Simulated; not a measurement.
A structure of ZrS2 on GaSe (ZrS2 octahedral (1T); layers strained to one cell) off equilibrium:

```
CELL_PARAMETERS angstrom
      3.77091     0.00000     0.00000
     -1.88546     3.26571     0.00000
      0.00000     0.00000    28.80000
ATOMIC_POSITIONS crystal
  Se 0.66667 0.33333 0.31250
  Ga 0.33333 0.66667 0.35313
  Ga 0.33333 0.66667 0.43854
  Se 0.66667 0.33333 0.47917
  S  0.33333 0.66667 0.58681
  Zr 0.00000 0.00000 0.63715
  S  0.66667 0.33333 0.68750
```

Computed with PBE+D3(BJ) (plane waves to 420 eV, PAW). Scalar-relativistic, without spin–orbit coupling. Its k-point mesh 9×9×1, Fermi–Dirac width 0.01 eV. A dipole correction is on.

### Question
What forces act on the atoms (eV/Å, in the order given)?

### Answer
| atom | Fx | Fy | Fz |
|---|---|---|---|
| Se1 | 0.000 | 0.000 | -0.081 |
| Ga2 | 0.000 | 0.000 | 0.178 |
| Ga3 | 0.000 | 0.000 | -0.143 |
| Se4 | 0.000 | 0.000 | 0.090 |
| S5 | 0.000 | 0.000 | 0.471 |
| Zr6 | 0.000 | 0.000 | -0.009 |
| S7 | 0.000 | 0.000 | -0.507 |
